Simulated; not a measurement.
The parent structure is BN in the wurtzite structure (space group P6_3mc, No. 186; a = 2.555 Å, c = 4.225 Å). Axes: x lies along a and z along c of the hexagonal cell.

The values are results of PBE (PAW, without spin-orbit coupling), not measurements.

For the base:

| Item | Result |
|---|---|
| Band gap | 5.23 eV |

It is then changed as follows: the cell is stretched by 0.60 % along x with no lateral relaxation, atoms relaxed at fixed cell.

Problem. How does this affect the energy relative to the base?

Solution. The energy grows by 0.6 meV/atom.

Problem. How does this affect the band gap?

Solution. The band gap is still 5.23 eV.

The cells carry an imposed strain or load. No phonon test of stability was made.
